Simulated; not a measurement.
Band structure of the (001) slab of AlCo (cut from a parent of space group no. 221; 6 atoms in the cell).

```yaml
crystal:
  lattice:
    - [2.77485, 0.00000, 0.00000]
    - [0.00000, 2.77485, 0.00000]
    - [0.00000, 0.00000, 23.04850]
  atoms:
    - { symbol: Al, position: [0.00000, 0.00000, 0.40826] }
    - { symbol: Al, position: [0.00000, 0.00000, 0.53058] }
    - { symbol: Al, position: [0.00000, 0.00000, 0.65291] }
    - { symbol: Co, position: [0.50000, 0.50000, 0.34709] }
    - { symbol: Co, position: [0.50000, 0.50000, 0.46942] }
    - { symbol: Co, position: [0.50000, 0.50000, 0.59174] }
```

Computed with PBE (plane waves, PAW).

Settings: kpoints.mp_grid.grid = 12 12 1; hamiltonian.xc = pbe; hamiltonian.pseudopotentials = {kind: paw} (the program's default PAW files); scf.occupations.method = gaussian; scf.occupations.width = 0.136 eV; kpoints.band_path.path = [[0.5, 0.5, 0.0], [0.0, 0.0, 0.0], [0.0, 0.5, 0.0], [0.5, 0.5, 0.0]]; kpoints.band_path.npoints = 8.

The starting cell comes from a database of computed structures (which also holds hypothetical and non-ambient phases and stackings), without a prior relaxation at this level. The slab is cut from that crystal, and its faces are unrelaxed. Its lattice was rescaled in the plane by a random factor within 2.5 % of one. Spin polarisation is off. The two faces of this cut differ, and no dipole correction was used.

Levels in eV from the Fermi level, bands 27 to 34:
```tsv
point	27	28	29	30	31	32	33	34
M	-0.19	-0.03	0.55	0.55	0.62	2.66	2.80	2.82
Γ	-0.65	-0.56	-0.35	-0.30	-0.30	0.11	1.36	3.23
X	-0.96	-0.60	-0.49	-0.17	-0.04	0.09	0.22	0.60
```

Bands cross the Fermi level along this path, so the cell is metallic at this level.

Keys are those of the program.
